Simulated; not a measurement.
## Amorphous C150

It comes from a melt-quench run on a machine-learned potential (CHGNet), relaxed afterwards by DFT. The hot cell started wider than the set density and was brought back towards it in steps. It is the lowest in DFT energy of 4 quenches. It is a model cell: composition and starting density were chosen by hand, and all elements were melted together. The geometry includes D3(BJ) dispersion. It was annealed in between by ab initio MD, 161 steps of 1.0 fs from 2475 K.

Calculation: PBE-D3(BJ), scalar-relativistic without spin-orbit coupling (plane waves to 420 eV, PAW). Geometry, pressure, stress and energy are those of the PBE run. Its sampling: a 2×2×2 Γ-centred mesh; Fermi-Dirac width 0.05 eV; no spin polarisation. The levels at the Fermi energy are partly filled. A closed spacing in one fast-quenched cell at PBE doesn't show the material to be a metal.

```json
{
 "number_of_atoms_in_the_cell": "150",
 "Density (volume relaxed, with D3(BJ))": "2.37 g/cm³",
 "volume_per_atom": "8.41 Å^3",
 "Pressure on a 2×2×2 Γ-centred mesh": "-0.02 GPa",
 "Largest force and stress component on that mesh (the relaxation ran on one k-point at (1/4, 1/4, 1/4))": "0.14 eV/Å and 0.1 GPa",
 "Energy relative to graphite (lowest mix at this level among the phases computed, not always the ambient ones)": "639 meV/atom",
 "Gap on a 2×2×2 Γ-centred mesh (PBE)": "within the smearing (under twice its width)"
}
```

Cut-offs for bonds: C-C 1.80 Å.

```json
{
 "Mean coordination of C": "3.15 (128 with 3, 22 with 4)",
 "Mean C-C bond": "1.467 Å (spread 0.071 Å, 236 counted)",
 "Bond angle at C": "mean 116.5°, spread 11.7°"
}
```

Its density started from a set value of 2.65 g/cm³. The simulated quench (nominally 820 K/ps over its main leg) is rapid and tends to freeze in more defects than a deposited or slowly cooled glass has. A cell of this size samples the disorder only roughly. Volume and shape were free in the relaxation. On a 2×2×2 Γ-centred mesh force components of up to 0.14 eV/Å stay, since the relaxation ran on one k-point at (1/4, 1/4, 1/4).
